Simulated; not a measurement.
# Unnamed-code run on MgNi₃C (Pm-3m, 5 atoms in the cell): self-consistent single point

Method: LDA (PW92), PAW files made with PBE (plane waves; the unnamed code).

Input:

Unnamed-code input:
```yaml
# MgNi3C
crystal:
  lattice:
    - [3.701864, 0.000000, 0.000000]
    - [0.000000, 3.701864, 0.000000]
    - [0.000000, 0.000000, 3.701864]
  atoms:
    - { symbol: Mg, position: [0.000000, 0.000000, 0.000000] }
    - { symbol: Ni, position: [0.000000, 0.500000, 0.500000], spin: 2.0 }
    - { symbol: Ni, position: [0.500000, 0.000000, 0.500000], spin: 2.0 }
    - { symbol: Ni, position: [0.500000, 0.500000, 0.000000], spin: 2.0 }
    - { symbol: C, position: [0.500000, 0.500000, 0.500000] }
kpoints:
  mp_grid: { grid: [9, 9, 9] }
hamiltonian:
  xc: lda
  pseudopotentials: { paw: { folder: ./paw }, kind: paw }
magnetization:
  spin_polarized: true
scf:
  occupations: { method: gaussian, width: 0.2 }
output:
  forces: true
  eigenvalues: true
  stress: true
```

The program printed (abridged):

```
WARN basis.ecutwfc = 420 eV, the default
WARN dft: RAYON_NUM_THREADS=1 ignored (pool sized by the plan → 1); use --threads N
Pseudopotentials: kind: paw
Pseudopotential: Mg, paw, valence charge 10
Pseudopotential: Ni, paw, valence charge 18
Pseudopotential: C, paw, valence charge 4
Crystal: 5 atoms, lattice volume = 50.730 Å³
Basis set: ecut = 420 eV, 1021 PW (Γ)
Bands: 45, of which v1, the nominal top of the filled ones, is band 34 counted from 1 (33 counted from 0)
Symmetry: 48 space group operations
Space group: Pm-3m (ITA 221), of the structure as read, at distance tolerance 3.7e-5 Å
Magnetic group: BNS 221.92 (UNI 1594), of the structure as read, at distance tolerance 3.7e-5 Å
k-points: 35 of 729
PAW frozen core: Mg, regenerated for the run's functional, and the local potential with it
PAW frozen core: Ni, regenerated for the run's functional, and the local potential with it
PAW frozen core: C, regenerated for the run's functional, and the local potential with it
Initial density: superposition of atomic densities (chi_scale 0.1, normalization cell, long waves kept (reshape's long-wave potential 0.01 eV rms))
Starting moments: Σ|m| = 6 μB on 3 of 5 sites
Initial wavefunctions: pseudopotential atomic-orbital guess
Eigensolver: davidson
Functional: x = slater, c = lda
SCF iter   1: F=—  HF=-19464.635746 eV  |F-HF|=—  |Δ(HF+E_count)|=         —  Δρ=2.32e-1 (↑2.32e-1 ↓1.07e-1)  dr2=7.33e0  dr2_m=1.26e1  M=1.503 μB ∫|m|=1.665 μB  β_m=0.30  ethr=3.10e-3  ⟨swp⟩=7.5  Hψ=12055  notcnv=0  defer=7
Mixer restart at iter 1: flushing history
all-band conjugate gradients solve this SCF's bands
preconditioner: auto → Kerker (q_TF=auto, 2.865 Å⁻¹)
spin=Collinear: Kerker preconditioning applied to the charge; magnetization (m = ρ↑ − ρ↓) channel mixes plain (no charge-response kernel on spin).
SCF iter   2: F=—  HF=-19462.231988 eV  |F-HF|=—  |Δ(HF+E_count)|=    2.40e0  Δρ=1.43e-1 (↑1.34e-1 ↓1.43e-1)  dr2=4.03e-1  dr2_m=8.75e0  M=1.036 μB ∫|m|=1.136 μB  β_m=0.60  ethr=3.10e-3  ⟨swp⟩=2.7  Hψ=5540  notcnv=0  defer=185
SCF iter   3: F=—  HF=-19465.391963 eV  |F-HF|=—  |Δ(HF+E_count)|=    3.16e0  Δρ=8.14e-2 (↑8.14e-2 ↓4.89e-2)  dr2=3.01e-1  dr2_m=1.93e0  M=0.546 μB ∫|m|=0.600 μB  β_m=0.78  ethr=5.93e-4  ⟨swp⟩=3.0  Hψ=7067  notcnv=0  defer=180
SCF iter   4: F=—  HF=-19466.118870 eV  |F-HF|=—  |Δ(HF+E_count)|=   7.27e-1  Δρ=3.87e-2 (↑3.09e-2 ↓3.87e-2)  dr2=1.70e0  dr2_m=8.35e-3  M=0.044 μB ∫|m|=0.062 μB  β_m=0.76  ethr=4.42e-4  ⟨swp⟩=2.2  Hψ=6381  notcnv=0  defer=188
SCF iter   5: F=—  HF=-19465.735583 eV  |F-HF|=—  |Δ(HF+E_count)|=   3.83e-1  Δρ=6.50e-3 (↑4.63e-3 ↓6.50e-3)  dr2=3.47e-2  dr2_m=1.10e-2  M=0.040 μB ∫|m|=0.050 μB  β_m=0.86  ethr=4.42e-4  ⟨swp⟩=2.4  Hψ=5702  notcnv=0  defer=179
SCF iter   6: F=—  HF=-19465.734228 eV  |F-HF|=—  |Δ(HF+E_count)|=   1.35e-3  Δρ=5.20e-3 (↑4.67e-3 ↓5.20e-3)  dr2=2.77e-2  dr2_m=5.08e-5  M=0.001 μB ∫|m|=0.003 μB  β_m=0.93  ethr=5.10e-5  ⟨swp⟩=2.0  Hψ=4511  notcnv=0  defer=181
SCF iter   7: F=—  HF=-19465.735043 eV  |F-HF|=—  |Δ(HF+E_count)|=   8.15e-4  Δρ=1.05e-3 (↑4.94e-4 ↓1.05e-3)  dr2=9.36e-4  dr2_m=7.51e-5  M=-0.004 μB ∫|m|=0.005 μB  β_m=0.97  ethr=4.08e-5  ⟨swp⟩=2.0  Hψ=3747  notcnv=0  defer=182
SCF iter   8: F=—  HF=-19465.735069 eV  |F-HF|=—  |Δ(HF+E_count)|=   2.60e-5  Δρ=3.68e-4 (↑3.68e-4 ↓2.32e-4)  dr2=1.02e-4  dr2_m=2.96e-5  M=-0.002 μB ∫|m|=0.002 μB  β_m=0.98  ethr=1.38e-6  ⟨swp⟩=2.3  Hψ=4935  notcnv=0  defer=182
SCF iter   9: F=—  HF=-19465.735042 eV  |F-HF|=—  |Δ(HF+E_count)|=   2.74e-5  Δρ=9.18e-5 (↑9.18e-5 ↓8.82e-5)  dr2=1.83e-5  dr2_m=4.53e-8  M=-0.000 μB ∫|m|=0.000 μB  β_m=0.93  ethr=1.50e-7  ⟨swp⟩=2.5  Hψ=4823  notcnv=0  defer=182
SCF iter  10: F=—  HF=-19465.735036 eV  |F-HF|=—  |Δ(HF+E_count)|=   6.12e-6  Δρ=4.32e-5 (↑2.28e-5 ↓4.32e-5)  dr2=1.54e-6  dr2_m=5.72e-8  M=0.000 μB ∫|m|=0.000 μB  β_m=0.97  ethr=2.69e-8  ⟨swp⟩=2.0  Hψ=4178  notcnv=0  defer=182
SCF iter  11: F=—  HF=-19465.735036 eV  |F-HF|=—  |Δ(HF+E_count)|=   2.09e-7  Δρ=7.18e-6 (↑7.18e-6 ↓7.08e-6)  dr2=7.50e-8  dr2_m=2.18e-10  M=-0.000 μB ∫|m|=0.000 μB  β_m=0.96  ethr=2.27e-9  ⟨swp⟩=2.0  Hψ=4163  notcnv=0  defer=183
SCF iter  12: F=-19465.735036 eV  HF=-19465.735036 eV  |F-HF|=3.14e-8  |Δ(HF+E_count)|=   2.38e-9  Δρ=5.51e-6 (↑5.13e-6 ↓5.51e-6)  dr2=3.98e-8  dr2_m=2.13e-11  M=-0.000 μB ∫|m|=0.000 μB  ethr=1.10e-10  ⟨swp⟩=8.1  Hψ=13401  notcnv=0
SCF 1 converged in 12 iterations: F = -19465.735036 eV  dr2 = 3.98e-8
WARN: the starting moments were not kept: the SCF closed with an absolute magnetisation of 9.9e-6 μB, where they sum to 6 μB in size (3 sites) …
SCF converged after 12 iterations
Magnetization: -0.0000 μB (34.0000 up, 34.0000 down)
Absolute magnetization: 0.0000 μB (∫|ρ↑−ρ↓|, with the PAW one-centre terms)
Spin contamination: 0.0000 ħ² per cell (⟨S²⟩ above its minimum at these occupations)
Per-site moments (μB) at R_I (Å): [(1.3417667658143706e-8, 1.0797654191900228), (-2.7746979227628317e-6, 0.76350945), (-2.774697923185013e-6, 0.76350945), (-2.774697923160672e-6, 0.76350945), (-7.050838106139893e-7, 0.76350945)]
Free energy (F): -19465.735036 eV
Harris-Foulkes:  -19465.735036 eV  (|F-HF|=3.14e-8)
Internal energy: -19465.651970 eV  (E = F + TS)
E sigma→0 (E₀):  -19465.693503 eV
Entropy (-TS):   -0.083065 eV (-16.613 meV/atom)
Fermi energy:    15.665976 eV
--- Per-component energies (eV) ---
  E_band       = -1219.411230
  E_kinetic    = 1191.705291
  E_local      = -10787.530406  (includes V_loc(G=0)·N_el)
  E_nonlocal   = -117.025882
  E_hartree    = 5439.378182
  E_xc         = -414.987510
  E_vxc        = -535.631662  (∫ρ·V_xc dr)
  E_paw        = -5143.346579  (= ΣΔE_a)
  E_vpaw       = -1849.714859  (= ΣTr[D̂ρ^β])
  E_aug_tail   = 0.002179  (compensation charges beyond the density's cutoff)
  E_ewald      = -9635.362921
  E_core_change = 1.515676  (= ΣΔE_core)
  E_smearing   = -0.083065  (= −TS)
  E_closure    = 0.000000  (closes the sum)
  Σ components = -19465.735036   (vs F -19465.735036, Δ=0.00e0)
--- Forces (eV/Å), atoms counted from 1 ---
  atom   1  Mg    -0.00000000     0.00000000    -0.00000000
   [... zero for the other atoms too ...]
  max |Σ_I F_I| component: 2.48e-28 eV/Å
--- Stress (GPa, compression-positive) ---
        5.495520       0.000000       0.000000
        0.000000       5.495520       0.000000
        0.000000       0.000000       5.495520
  P = ⅓ Tr σ = 5.4955 GPa (54.955 kbar)
  The stress holds the Pulay correction. Without it, at fixed plane waves, as pw.x and ABINIT print it: P = 5.3384 GPa
--- Band table (eV; the first three rows and the last of 70) ---
  k-point 0 ↑: bands = ["-87.0170", "-86.9972", "-86.9972", "-58.5553", "-48.3064", "-48.3064", "-48.3064", "-47.6257", "-47.6257", "-47.6257", "-47.6156", "-47.6156", "-47.6156", "-25.9883", "-25.9883", "-25.9883", "1.5606", "8.8769", "11.8294", [...]
  k-point 1 ↑: bands = ["-87.0164", "-86.9977", "-86.9972", "-58.5553", "-48.3062", "-48.3062", "-48.3060", "-47.6262", "-47.6255", "-47.6255", "-47.6160", "-47.6160", "-47.6157", "-25.9888", "-25.9883", "-25.9883", "1.6477", "8.9297", "11.3269", [...]
  k-point 2 ↑: bands = ["-87.0149", "-86.9992", "-86.9972", "-58.5553", "-48.3057", "-48.3057", "-48.3049", "-47.6274", "-47.6249", "-47.6249", "-47.6171", "-47.6171", "-47.6159", "-25.9901", "-25.9883", "-25.9883", "1.8869", "8.9485", "10.4881", [...]
  k-point 34 ↓: bands = ["-87.0041", "-87.0035", "-87.0035", "-58.5550", "-48.3885", "-48.2594", "-48.2594", "-47.6605", "-47.6602", "-47.6602", "-47.5855", "-47.5855", "-47.5852", "-25.9911", "-25.9911", "-25.9911", "4.3158", "8.1030", "8.1030", [...]
```

The run converged in 12 iterations.

The starting cell comes from a database of computed structures (which also holds hypothetical and non-ambient phases and stackings), without a prior relaxation at this level. Its lattice was rescaled by a random factor within 2.5 % of one. The starting moments vanished: the run ended non-magnetic, which need not be the lowest state. The program warned that a starting moment was not kept. With a pressure of about 5 GPa the cell is away from its equilibrium volume at this level. The unnamed code's pressure includes its estimate of the finite-basis (Pulay) stress.
